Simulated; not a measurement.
Starting structure for Cl on the unreconstructed (001) (indexed on the two-atom tetragonal cell) surface of TiAl (top plane Ti), one in a 1x1 cell, started at the site 'top Ti'.

```
CELL_PARAMETERS angstrom
      2.82550     0.00000     0.00000
      0.00000     2.82550     0.00000
      0.00000     0.00000    27.50000
ATOMIC_POSITIONS crystal
  Ti 0.50000 0.50000 0.35546
  Al 0.00000 0.00000 0.42592
  Ti 0.50000 0.50000 0.50000
  Al 0.00000 0.00000 0.57408
  Ti 0.50000 0.50000 0.64454
  Cl 0.50000 0.50000 0.74199
```

Computed with PBE (plane waves to 420 eV, PAW).

Set-up: 6 atoms, 7.9 Å thick at the start under the adsorbate (thin: gaps and levels are the slab's own); mesh 10x10x1; 0.1 eV smearing; dipole correction on; 2 atoms held, the rest relaxed; start symmetry kept, larger cells not searched; no spin, no spin-orbit, no U, no dispersion correction.

### Question
Relax this start: what structure results, and what is the energy change?

### Answer
the energy falls by 0.66 eV. Largest moves (Å, atoms counted from 1):

```tsv
atom	Δx	Δy	Δz
Cl6	0.00	0.00	-0.52
```

Path of the relaxation:

```json
[
 {"step": "1", "E − E_final (eV)": "0.661", "largest force component (eV/Å)": "1.650"},
 {"step": "2", "E − E_final (eV)": "0.175", "largest force component (eV/Å)": "1.324"},
 {"step": "3", "E − E_final (eV)": "0.093", "largest force component (eV/Å)": "1.881"},
 {"step": "4", "E − E_final (eV)": "0.009", "largest force component (eV/Å)": "0.411"},
 {"step": "5", "E − E_final (eV)": "0.000", "largest force component (eV/Å)": "0.022"},
 {"step": "6", "E − E_final (eV)": "0.000", "largest force component (eV/Å)": "0.023"}
]
```
